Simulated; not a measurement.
N on the 1x1 (111) surface of fcc Ni, ferromagnetic, one in a 1x1 cell, energies for each (5.4 Å²). Energies are against ½ N2(g), without zero-point or thermal terms; each row is named by its start.

Level of theory: PBE (plane waves to 420 eV, PAW).

Model: 5-atom slab, 6.0 Å thick at the start under the adsorbate (thin: gaps and levels are the slab's own), 14x14x1 mesh, Fermi-Dirac 0.1 eV, dipole correction, 2 atoms held, the rest relaxed; each run with such symmetry as its start has; spin-polarised, no spin-orbit, no U, no dispersion correction.

A negative adsorption energy means that the adsorbate is more stable on the surface than in its reference. Heights count from the host atoms within 0.3 Å of the top one.

```tsv
starting site	E_ads (eV)	height (Å)	nearest host atom (Å)	bonded to	Δ work function (eV)	lateral drift (Å)	moment (μB)
top Ni	2.77	1.67	Ni 1.67	Ni	2.17	0.0	1.9
hollow Ni-Ni-Ni over Ni at depth 2.0 Å	1.52	1.11	Ni 1.81	3 Ni	2.36	0.0	1.8
hollow Ni-Ni-Ni over Ni at depth 4.0 Å	1.45	1.10	Ni 1.81	3 Ni	2.37	0.0	1.7
bridge Ni-Ni (span 2.5 Å)	1.45	1.10	Ni 1.81	3 Ni	2.38	0.7	1.7
```
